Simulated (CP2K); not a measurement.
A user runs CP2K on MgH2 (P4_2/mnm, 6 atoms in the cell) and asks whether the run is sound. The aim is a self-consistent single point with DFT PBE, GPW, DZVP-MOLOPT-SR-GTH basis, GTH-PBE potentials (GTH_POTENTIALS).

Cell that was meant: a = 4.4046 Å, b = 4.4046 Å, c = 2.9444 Å, α = 90.00°, β = 90.00°, γ = 90.00°.

Part of the input:

```
      EPS_DEFAULT 1E-10
    &END QS
    &MGRID
      CUTOFF [eV] 1000
      REL_CUTOFF 60
      NGRIDS 5
    &END MGRID
```

Output, abridged:

```
 GLOBAL| Method name                                                        CP2K
   [... lines left out ...]
                           24                24.000                        1.000

 Number of electrons:                                                         24
 Number of occupied orbitals:                                                 12
 Number of molecular orbitals:                                                17

 Number of orbital functions:                                                 38
 Number of independent orbital functions:                                     38
 SCF WAVEFUNCTION OPTIMIZATION

  Step     Update method      Time    Convergence         Total energy    Change
     1 NoMix/Diag. 0.40E+00      -     2.09389920      -105.0065532221 -1.05E+02
     2 Broy./Diag. 0.40E+00      -     0.74386977      -115.0225341074 -1.00E+01
     3 Broy./Diag. 0.40E+00      -     0.24185059      -108.7819028741  6.24E+00
     4 Broy./Diag. 0.40E+00      -     0.04216681      -107.0387437569  1.74E+00
     5 Broy./Diag. 0.40E+00      -     0.00451150      -106.9637692883  7.50E-02
     6 Broy./Diag. 0.40E+00      -     0.00163317      -107.0346412398 -7.09E-02
   [... 3 lines left out ...]
    10 Broy./Diag. 0.40E+00      -     0.00001516      -107.0524156516  1.69E-05
    11 Broy./Diag. 0.40E+00      -     0.00000072      -107.0523328852  8.28E-05
    12 Broy./Diag. 0.40E+00      -     0.00000111      -107.0523377247 -4.84E-06
    13 Broy./Diag. 0.40E+00      -     0.00000008      -107.0523412715 -3.55E-06
  *** SCF run converged in    13 steps ***

  Overlap energy of the core charge distribution:               0.00000000000000
  Self energy of the core charge distribution:               -298.33530625122683
  Core Hamiltonian energy:                                     79.82000635611853
  Hartree energy:                                             128.82641812852731
  Exchange-correlation energy:                                -17.36345950495335

  Total energy:                                              -107.05234127153433

                     Mulliken Population Analysis

 #  Atom  Element  Kind  Atomic population                           Net charge
       1     Mg       1          9.986761                              0.013239
   [... lines left out ...]
 STRESS|                        x                   y                   z
 STRESS|      x       -5.74151232696E+07  -1.37966740020E+05   1.02522652029E-04
 STRESS|      y       -1.37966740020E+05  -5.74151232696E+07   1.02532368959E-04
 STRESS|      z        1.02522652029E-04   1.02532368959E-04  -3.14729824852E+06
 STRESS| 1/3 Trace                                            -3.93258482626E+07
```

Can these results be used? Check the input.

The run is not sound. The fault is an energy in the wrong unit. The tag [eV] makes CP2K read the cutoff as 1000 eV, where 1000 Ry was meant (1 Ry is 13.6 eV), so the density grid is far too coarse. To fix it, drop the tag: a bare CUTOFF is read in Ry. The run converged in 13 iterations without an error; against the sound input the free energy goes up by 99.0 eV/atom, the pressure goes from 3.09 to -3933 GPa and the largest force goes from 0.124 to 37.09 eV/Å.

An input that runs soundly differs in these lines (not the only fix; some lines may just follow from the change or write a value another way):
```diff
-      CUTOFF [eV] 1000
+      CUTOFF 1000
```

With that input, the run converged in 10 iterations: free energy E − TS -3506.9786 eV; top of the valence band (on the code's own zero) 2.49 eV; gap on the k-point mesh 3.54 eV; pressure 3.09 GPa; largest force (vector length) 0.124 eV/Å (DFT PBE, GPW, DZVP-MOLOPT-SR-GTH basis, GTH-PBE potentials (GTH_POTENTIALS)).

On the sound input: the starting cell comes from a database of computed structures (which also holds hypothetical and non-ambient phases and stackings), without a prior relaxation at this level. Its lattice was rescaled by a random factor within 2.5 % of one. Values carry the incompleteness of an atom-centred basis. With a pressure of about 3 GPa the cell is away from its equilibrium volume at this level.
